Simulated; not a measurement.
**HfN, response to strain**

Consider HfN in the rock salt structure (space group Fm-3m, No. 225; a = 4.5483 Å; relaxed with 0.1 eV smearing). Axes: x, y, z lie along the cube axes.

Strains are applied to the cell and any free atomic positions relax; under biaxial strain the out-of-plane vector relaxes too; under stress the whole cell relaxes.

All numbers come from PBE (PAW; 420 eV plane waves; scalar-relativistic without spin-orbit coupling), earlier PAW set.

Notes on the quantities. pressure: mean of the normal stresses, compression positive; energy relative to the base: free energy F.

```json
[
 {"case": "base", "pressure": "0.0 GPa", "energy relative to the base": "0 meV/atom", "space group": "Fm-3m (No. 225)", "shortest interatomic distance": "4.298 bohr"},
 {"case": "biaxial strain −3.57 %, plane normal [001], relaxed out of plane", "pressure": "19.2 GPa", "energy relative to the base": "+69 meV/atom", "space group": "I4/mmm (No. 139)", "shortest interatomic distance": "(withheld)"},
 {"case": "biaxial strain −0.75 %, plane normal [001], relaxed out of plane", "pressure": "3.3 GPa", "energy relative to the base": "+2.7 meV/atom", "space group": "I4/mmm (No. 139)", "shortest interatomic distance": "4.265 bohr"},
 {"case": "isotropic strain −5.99 %", "pressure": "72.2 GPa", "energy relative to the base": "+0.381 eV/atom", "space group": "Fm-3m (No. 225)", "shortest interatomic distance": "4.040 bohr"},
 {"case": "isotropic strain +0.33 %", "pressure": "-2.5 GPa", "energy relative to the base": "+0.9 meV/atom", "space group": "Fm-3m (No. 225)", "shortest interatomic distance": "4.312 bohr"},
 {"case": "uniaxial strain ε_xx = +4.07 %", "pressure": "-8.8 GPa", "energy relative to the base": "(withheld)", "space group": "I4/mmm (No. 139)", "shortest interatomic distance": "4.298 bohr"},
 {"case": "uniaxial strain ε_zz = +2.24 %", "pressure": "-5.3 GPa", "energy relative to the base": "+9.6 meV/atom", "space group": "I4/mmm (No. 139)", "shortest interatomic distance": "4.298 bohr"},
 {"case": "tensor shear ε_xz = −0.87 %", "pressure": "0.0 GPa", "energy relative to the base": "+1.3 meV/atom", "space group": "Immm (No. 71)", "shortest interatomic distance": "4.298 bohr"},
 {"case": "tensor shear ε_xz = −1.37 %", "pressure": "0.1 GPa", "energy relative to the base": "(withheld)", "space group": "Immm (No. 71)", "shortest interatomic distance": "4.298 bohr"},
 {"case": "uniaxial stress, 0.5 GPa tension along x", "pressure": "–", "energy relative to the base": "0.0 meV/atom", "space group": "I4/mmm (No. 139)", "shortest interatomic distance": "4.297 bohr"}
]
```

Question: Complete the table.

Answer: 
- biaxial strain −3.57 %, plane normal [001], relaxed out of plane, shortest interatomic distance: 4.144 bohr
- uniaxial strain ε_xx = +4.07 %, energy relative to the base: +29 meV/atom
- tensor shear ε_xz = −1.37 %, energy relative to the base: +3.2 meV/atom

Beyond what the load breaks, stability against distortions was not tested. The final runs are not spin-polarised. An odd electron count without spin: HfN.
